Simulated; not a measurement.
Model: C(111) 1x1 surface, 12 top atoms, 3 bilayers, bottom bilayer H-capped and fixed, every top atom capped by H; cell 7.5 x 8.7 Å; about 5 Å thick over the host's atoms, 36 atoms held. Calculation: PBE-D3(BJ) (plane waves to 420 eV, PAW). Sampling: 2x1x1 k points. The slab states were run without spin polarisation. Slab thickness, cell and mesh are as stated and are not converged limits. Electronic energies at 0 K: ends relaxed, saddle points by climbing-image NEB or a search from the band's top, no zero-point energy. The saddle order is not shown. The ends were relaxed from one prepared geometry each.

The reaction: the surface fragment of SiH4 exchanges a second ligand with a neighbouring C-H group. It starts from the surface left by an earlier step (SiH4 exchanges a ligand with a surface C-H group and H2 forms), after H2 has left. Bonds to break: C(1)-H(15), Si(a0)-H(a1). Bonds to form or keep: C(1)-Si(a0), H(15)-H(a1).

Relaxed start, atoms near the reaction:

| atom | x (Å) | y (Å) | z (Å) |
|---|---|---|---|
| C(0) | -0.001 | -0.004 | 6.706 |
| C(1) | 1.251 | 2.168 | 6.707 |
| C(2) | 1.256 | 0.721 | 6.216 |
| C(3) | -0.002 | 2.901 | 6.216 |
| C(4) | 1.257 | 0.723 | 4.671 |
| C(5) | 0.000 | 2.902 | 4.672 |
| C(6) | 0.000 | 1.452 | 4.159 |
| C(7) | 1.259 | 3.630 | 4.164 |
| H(14) | 0.001 | -0.005 | 7.814 |
| H(15) | 1.231 | 2.146 | 7.812 |
| C(16) | -0.008 | 4.352 | 6.706 |
| C(17) | 1.254 | 6.540 | 6.707 |
| C(18) | 1.257 | 5.081 | 6.241 |
| C(19) | -0.002 | -1.452 | 6.216 |
| C(20) | 1.261 | 5.078 | 4.682 |
| C(23) | 1.258 | -0.727 | 4.158 |
| H(30) | -0.039 | 4.347 | 7.811 |
| H(31) | 1.245 | 6.568 | 7.812 |
| C(32) | 2.515 | -0.002 | 6.705 |
| C(33) | 3.779 | 2.168 | 6.707 |
| C(34) | 3.774 | 0.721 | 6.216 |
| C(35) | 2.515 | 2.900 | 6.242 |
| C(36) | 3.773 | 0.723 | 4.671 |
| C(37) | 2.515 | 2.906 | 4.683 |
| C(38) | 2.515 | 1.453 | 4.163 |
| C(39) | 3.772 | 3.630 | 4.164 |
| H(46) | 2.515 | -0.001 | 7.813 |
| H(47) | 3.799 | 2.146 | 7.812 |
| C(48) | 2.515 | 4.353 | 6.776 |
| C(49) | 3.776 | 6.540 | 6.707 |
| C(50) | 3.773 | 5.081 | 6.241 |
| C(51) | 2.515 | 7.261 | 6.217 |
| H(63) | 3.785 | 6.568 | 7.812 |
| C(65) | -1.258 | 2.174 | 6.706 |
| C(66) | -1.258 | 0.724 | 6.219 |
| C(67) | 5.032 | 2.901 | 6.216 |
| C(68) | -1.258 | 0.724 | 4.671 |
| C(71) | -1.258 | 3.630 | 4.158 |
| H(78) | 5.030 | -0.005 | 7.814 |
| H(79) | -1.258 | 2.176 | 7.814 |
| C(80) | 5.038 | 4.352 | 6.705 |
| C(82) | -1.257 | 5.081 | 6.212 |
| H(94) | 5.069 | 4.347 | 7.810 |
| Si(a0) | 2.514 | 4.353 | 8.737 |
| H(a1) | 2.510 | 2.979 | 9.323 |
| H(a2) | 3.706 | 5.035 | 9.324 |
| H(a4) | 1.327 | 5.043 | 9.324 |

Task: What does the calculation give for this step?

Result: Barrier 3.50 eV forward and 1.52 eV back, reaction energy +1.98 eV (the top comes from a saddle search started at the highest image of an unfinished band).

Task: How long are the bonds that change, at the top of the path?

Result: 
```csv
pair,start (Å),top (Å),end (Å)
C(1)-H(15),1.10,1.75,3.65
C(1)-Si(a0),3.24,2.42,2.00
H(15)-H(a1),2.15,1.02,0.75
Si(a0)-H(a1),1.49,1.83,3.75
```
